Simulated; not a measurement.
**NH2 on the (0001) surface of wurtzite GaN (2x2 with 3 H on 4 top atoms; a constructed slab, bottom: 3 H on 4 bottom sites), one in a cell of 36 Å², started at the site 'bridge H-H (span 3.2 Å)'**

Host crystal: wurtzite GaN, with a band gap (PBE, scalar-relativistic without spin-orbit coupling).

Method: r2SCAN, at the PBE geometry (plane waves to 500 eV, PAW).

Model: 49-atom slab, 13.8 Å thick at the start with caps and adatoms under the adsorbate (thin: gaps and levels are the slab's own), 4x4x1 mesh, Fermi-Dirac 0.01 eV, dipole correction, single point; no symmetry held, on the structure that PBE left; spin-polarised, ending with about 1.0 μB a cell; orders that need a larger cell were not tried, no spin-orbit, no U, no dispersion correction. The program's check for a lower electronic state was not made. At the end it is bonded to Ga. In PBE it is, or lies within 0.03 eV of, the lowest of the starts that converged; the order may differ at this level.

energy of the end state, in which the adsorbate took H from the surface, giving H3N, against NH3(g) − ½ H2(g) at the same level: -10.1 kcal/mol
gap of the slab on its k-mesh: 0.71 eV
highest filled level below the top vacuum level: 3.24 eV
change of the step from the bottom to the top vacuum level, against the clean slab: -2.30 eV
height of the binding N over the H caps left on the surface (not over the Ga layer; the Ga-N bond is 2.09 Å): 0.290 Å
magnetic moment of the cell: 1.00 μB
caution: the clean host was not checked against rearrangement in a larger or rattled cell
note: in the relaxation the adsorbate left its starting site by 2.8 Å

A negative adsorption energy means that the adsorbate is more stable on the surface than in its reference.
